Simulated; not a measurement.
# Ag with two functionals, x(Cu) = 0.667, 3 atoms, P-3m1

Take Ag in the fcc (Cu type) structure (space group Fm-3m, No. 225; a = 4.149 Å) as the base.

(Cell as relaxed with PBE.)

Levels (PAW): PBE (420 eV, scalar-relativistic without spin-orbit coupling); r2SCAN (500 eV, spin-orbit coupling left out).

Each level relaxes its own structure.

| base | PBE | r2SCAN |
|---|---|---|
| volume per atom | 17.85 Å³ | 17.30 Å³ |
| lattice parameter a | 4.149 Å | 4.105 Å |
| band gap | zero | zero |

The change: a fraction x = 0.667 of the Ag sites is given to Cu, ordered in a cell of 3 atoms (starting symmetry P-3m1) and fully relaxed.

```tsv
quantity	PBE	r2SCAN
mixing energy (to 0.01 eV only: unlike meshes or grids)	+0.11 eV/atom	+0.13 eV/atom
deviation of the volume from the linear (Vegard-type) interpolation	+1.4 %	+1.4 %
shortest interatomic distance	2.526 Å	2.492 Å
```

PBE's mixing energy lies 0.02 eV/atom below r2SCAN's; PBE's shortest interatomic distance lies 0.034 Å above r2SCAN's (1.4 %); the two agree on the deviation of the volume from the linear. Neither level is exact; r2SCAN is the comparison here, not a measurement.

These are small ordered cells, not random alloys; other orderings at the same x differ. No phonon test of stability was made. The final runs are not spin-polarised.
